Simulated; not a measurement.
An input (DFT with r2SCAN, PAW potentials and a 500 eV plane-wave cutoff, no spin-orbit coupling):

Input:
```yaml
crystal:
  lattice:
    - [3.0753070392, 0, 0]
    - [0, 5.0481626953, 0]
    - [0, 0, 23.8776467346]
  atoms:
    - { symbol: Si, position: [0.5, 0.999498485, 0.314101305] }
    - { symbol: C, position: [0.5, 0.375301515, 0.314101305] }
    - { symbol: Si, position: [1, 0.499498485, 0.351281044] }
    - { symbol: C, position: [1, 0.875301515, 0.351281044] }
    - { symbol: Si, position: [1, 0.999498485, 0.425640522] }
    - { symbol: C, position: [1, 0.375301515, 0.425640522] }
    - { symbol: Si, position: [1.5, 0.499498485, 0.462820261] }
    - { symbol: C, position: [1.5, 0.875301515, 0.462820261] }
    - { symbol: Si, position: [1.5, 0.999498485, 0.537179739] }
    - { symbol: C, position: [1.5, 0.375301515, 0.537179739] }
    - { symbol: Si, position: [2, 0.499498485, 0.574359478] }
    - { symbol: C, position: [2, 0.875301515, 0.574359478] }
    - { symbol: Si, position: [2, 0.999498485, 0.648718956] }
    - { symbol: C, position: [2, 0.375301515, 0.648718956] }
    - { symbol: Si, position: [2.5, 0.499498485, 0.685898695] }
    - { symbol: C, position: [2.5, 0.875301515, 0.685898695] }
basis: { ecutwfc: 500, ecutrho_ratio: 4, xc_grid: 4, fft_grid_basis: typed }
kpoints: { mp_grid: { grid: [11, 7, 1] } }
hamiltonian:
  xc: r2scan
  dispersion: none
  pseudopotentials: { kind: paw }
scf: { occupations: { method: fermi_dirac, width: 0.05 }, convergence: { dr2_threshold: 0.0000000016 } }
relax: { f_tol: 0.01, max_steps: 50 }
output: { forces: true, stress: true }
checkpoint: { write: state.ck, write_every: 1000 }
```

Question: Which symmetry and how many k-points will the program report, and about how many plane waves at Γ?

Answer: Space group Pmc21 (ITA 26) with 4 operations, k-points 24 of 77, and 9495 plane waves at Γ.

No phonon test of stability was made. The cell was made from SiC in the wurtzite structure (space group P6_3mc, No. 186) by this change: a free-standing slab of 4 layers (16 atoms, 4 a layer) is cut normal to the bulk cell's Cartesian y axis (the z axis of the input above), with 15 Å of vacuum and the in-plane cell held at bulk.
